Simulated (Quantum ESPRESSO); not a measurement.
# Quantum ESPRESSO run on a sheet of TiTe₂ (3 atoms in the cell): self-consistent single point

Method of the run: PBE, PseudoDojo standard norm-conserving (PBE) pseudopotentials (plane waves; Quantum ESPRESSO).

The input file:

```fortran
&control
  calculation = 'scf'
  prefix = 'TiTe2'
  outdir = './work'
  pseudo_dir = './'
  verbosity = 'high'
  tprnfor = .true.
  tstress = .true.
/
&system
  ibrav = 0
  nat = 3
  ntyp = 2
  ecutwfc = 85
  occupations = 'smearing'
  smearing = 'gauss'
  degauss = 0.0036749
/
&electrons
  conv_thr = 1.0d-9
  mixing_beta = 0.5
/
ATOMIC_SPECIES
Ti    47.8670  Ti.upf
Te   127.6000  Te.upf
ATOMIC_POSITIONS angstrom
Ti    0.0000000000    0.0000000000    8.5853150000
Te    0.0000000000    2.3030135920   10.1706277560
Te    1.9944682760    1.1515067960    7.0000022440
K_POINTS automatic
7 7 1  0 0 0
CELL_PARAMETERS angstrom
   3.9889365519     0.0000000000     0.0000000000
  -1.9944682760     3.4545203881     0.0000000000
   0.0000000000     0.0000000000    17.1706300000
```

Output (repeated stretches shortened):

```
     Message from routine setup:
     using ibrav=0 with symmetry is DISCOURAGED, use correct ibrav instead
     G-vector sticks info
     --------------------
     sticks:   dense  smooth     PW     G-vecs:    dense   smooth      PW
     Sum        1345    1345    367               169031   169031   24755

     bravais-lattice index     =            0
     lattice parameter (alat)  =       7.5380  a.u.
     unit-cell volume          =    1596.7162 (a.u.)^3
     number of atoms/cell      =            3
     number of atomic types    =            2
     number of electrons       =        44.00
     number of Kohn-Sham states=           26
     kinetic-energy cutoff     =      85.0000  Ry
     charge density cutoff     =     340.0000  Ry
     scf convergence threshold =      1.0E-09
     mixing beta               =       0.5000
     number of iterations used =            8  plain     mixing
     Exchange-correlation= PBE
                           (   1   4   3   4   0   0   0)

     crystal axes: (cart. coord. in units of alat)
               a(1) = (   1.000000   0.000000   0.000000 )
               a(2) = (  -0.500000   0.866025   0.000000 )
               a(3) = (   0.000000   0.000000   4.304563 )

     reciprocal axes: (cart. coord. in units 2 pi/alat)
               b(1) = (  1.000000  0.577350 -0.000000 )
               b(2) = (  0.000000  1.154701  0.000000 )
               b(3) = (  0.000000 -0.000000  0.232312 )

     ./Ti.upf
     Pseudo is Norm-conserving + core correction, Zval = 12.0
     Using radial grid of 1586 points,  6 beta functions with:

     ./Te.upf
     Pseudo is Norm-conserving + core correction, Zval = 16.0
     Using radial grid of 1294 points,  9 beta functions with:

     atomic species   valence    mass     pseudopotential
     Ti               12.00    47.86700     Ti( 1.00)
     Te               16.00   127.60000     Te( 1.00)

     12 Sym. Ops., with inversion, found

   Cartesian axes

     site n.     atom                  positions (alat units)
         1        Ti     tau(   1) = (   0.0000000   0.0000000   2.1522817  )
         2        Te     tau(   2) = (   0.0000000   0.5773503   2.5497091  )
         3        Te     tau(   3) = (   0.5000000   0.2886751   1.7548542  )

   Crystallographic axes

     site n.     atom                  positions (cryst. coord.)
         1        Ti     tau(   1) = (  0.0000000  0.0000000  0.5000000  )
         2        Te     tau(   2) = (  0.3333333  0.6666667  0.5923270  )
         3        Te     tau(   3) = (  0.6666667  0.3333333  0.4076730  )

     number of k points=     8  Gaussian smearing, width (Ry)=  0.0037
                       cart. coord. in units 2pi/alat
        k(    1) = (   0.0000000   0.0000000   0.0000000), wk =   0.0408163
        k(    2) = (   0.0000000   0.1649572   0.0000000), wk =   0.2448980
        k(    3) = (   0.0000000   0.3299144   0.0000000), wk =   0.2448980
   [... 5 lines left out ...]

     Dense  grid:   169031 G-vectors     FFT dimensions: (  45,  45, 192)

     Initial potential from superposition of free atoms

     starting charge      43.9980, renormalised to      44.0000

     negative rho (up, down):  3.548E-05 0.000E+00

     Self-consistent Calculation

     iteration #  1     ecut=    85.00 Ry     beta= 0.50
     Davidson diagonalization with overlap

---- Real-time Memory Report at c_bands before calling an iterative solver
           206 MiB given to the printing process from OS
           179 MiB allocation reported by mallinfo(arena+hblkhd)
------------------
     ethr =  1.00E-02,  avg # of iterations =  2.0

     Threshold (ethr) on eigenvalues was too large:
     Diagonalizing with lowered threshold

     Davidson diagonalization with overlap

---- Real-time Memory Report at c_bands before calling an iterative solver
           243 MiB given to the printing process from OS
           200 MiB allocation reported by mallinfo(arena+hblkhd)
------------------
     ethr =  1.26E-04,  avg # of iterations =  4.4

     negative rho (up, down):  1.488E-05 0.000E+00

     total energy              =    -537.97388142 Ry
     estimated scf accuracy    <       0.07689933 Ry

     iteration #  2     ecut=    85.00 Ry     beta= 0.50
     Davidson diagonalization with overlap

---- Real-time Memory Report at c_bands before calling an iterative solver
           264 MiB given to the printing process from OS
           242 MiB allocation reported by mallinfo(arena+hblkhd)
------------------
     ethr =  1.75E-04,  avg # of iterations =  4.9

     negative rho (up, down):  9.929E-06 0.000E+00

     total energy              =    -537.97220625 Ry
     estimated scf accuracy    <       0.07479036 Ry

     iteration #  3     ecut=    85.00 Ry     beta= 0.50
     Davidson diagonalization with overlap

---- Real-time Memory Report at c_bands before calling an iterative solver
           269 MiB given to the printing process from OS
           247 MiB allocation reported by mallinfo(arena+hblkhd)
------------------
     ethr =  1.70E-04,  avg # of iterations =  3.5

     negative rho (up, down):  5.546E-06 0.000E+00

     total energy              =    -537.98490061 Ry
     estimated scf accuracy    <       0.09093365 Ry

   [... 9 blocks of this kind left out ...]

     iteration # 13     ecut=    85.00 Ry     beta= 0.50
     Davidson diagonalization with overlap

---- Real-time Memory Report at c_bands before calling an iterative solver
           305 MiB given to the printing process from OS
           283 MiB allocation reported by mallinfo(arena+hblkhd)
------------------
     ethr =  4.16E-12,  avg # of iterations =  1.8

     total energy              =    -537.99314220 Ry
     estimated scf accuracy    <          2.3E-09 Ry

     iteration # 14     ecut=    85.00 Ry     beta= 0.50
     Davidson diagonalization with overlap

---- Real-time Memory Report at c_bands before calling an iterative solver
           305 MiB given to the printing process from OS
           283 MiB allocation reported by mallinfo(arena+hblkhd)
------------------
     ethr =  4.16E-12,  avg # of iterations =  4.0

     End of self-consistent calculation

          k = 0.0000 0.0000 0.0000 ( 21035 PWs)   bands (ev):

   -57.5943 -36.1408 -36.1408 -36.1346 -36.1346 -36.1010 -36.1010 -36.1005
   -36.1005 -36.0832 -36.0832 -33.8210 -33.8210 -33.8144 -11.5260 -10.4509
    -3.5614  -1.8445  -1.8445  -0.5409   0.3876   0.3876   0.7049   0.7049
     0.8872   3.3027

     occupation numbers
     1.0000   1.0000   1.0000   1.0000   1.0000   1.0000   1.0000   1.0000
     1.0000   1.0000   1.0000   1.0000   1.0000   1.0000   1.0000   1.0000
     1.0000   1.0000   1.0000   1.0000   0.0002   0.0002   0.0000   0.0000
     0.0000   0.0000

          k = 0.0000 0.1650 0.0000 ( 21073 PWs)   bands (ev):

   -57.5941 -36.1396 -36.1396 -36.1354 -36.1338 -36.1027 -36.1026 -36.0995
   -36.0993 -36.0828 -36.0826 -33.8269 -33.8220 -33.8120 -11.3475 -10.3728
    -3.3668  -2.3451  -1.7996  -0.8453  -0.2263  -0.2174   0.5284   1.1386
     1.2837   2.4914

     occupation numbers
     1.0000   1.0000   1.0000   1.0000   1.0000   1.0000   1.0000   1.0000
     1.0000   1.0000   1.0000   1.0000   1.0000   1.0000   1.0000   1.0000
     1.0000   1.0000   1.0000   1.0000   1.0000   1.0000   0.0000   0.0000
     0.0000   0.0000

   [... 6 blocks of this kind left out ...]

     the Fermi energy is     0.2610 ev

!    total energy              =    -537.99314220 Ry
     estimated scf accuracy    <          3.4E-10 Ry
     smearing contrib. (-TS)   =      -0.00023575 Ry
     internal energy E=F+TS    =    -537.99290645 Ry

     The total energy is F=E-TS. E is the sum of the following terms:
     one-electron contribution =   -1579.50275237 Ry
     hartree contribution      =     788.89091552 Ry
     xc contribution           =    -115.62821735 Ry
     ewald contribution        =     368.24714775 Ry

     convergence has been achieved in  14 iterations

     Forces acting on atoms (cartesian axes, Ry/au):

     atom    1 type  1   force =     0.00000000    0.00000000    0.00000000
     atom    2 type  2   force =     0.00000000    0.00000000    0.01518394
     atom    3 type  2   force =     0.00000000   -0.00000000   -0.01518394

     Total force =     0.021473     Total SCF correction =     0.000103

          total   stress  (Ry/bohr**3)                   (kbar)     P=       -4.94
  -0.00007869  -0.00000000   0.00000000          -11.58       -0.00        0.00
  -0.00000000  -0.00007869   0.00000000           -0.00      -11.58        0.00
   0.00000000   0.00000000   0.00005662            0.00        0.00        8.33

   JOB DONE.
```

The run converged in 14 iterations.

The starting cell was generated: these elements placed on a structure prototype, without a prior relaxation; it need not be a known phase or ordering of this composition. Its lattice was rescaled in the plane by a random factor within 2.5 % of one. Spin polarisation is off, so a magnetic state, if there is one, cannot be reached.

Cost on one core of a shared machine: roughly 70 s.
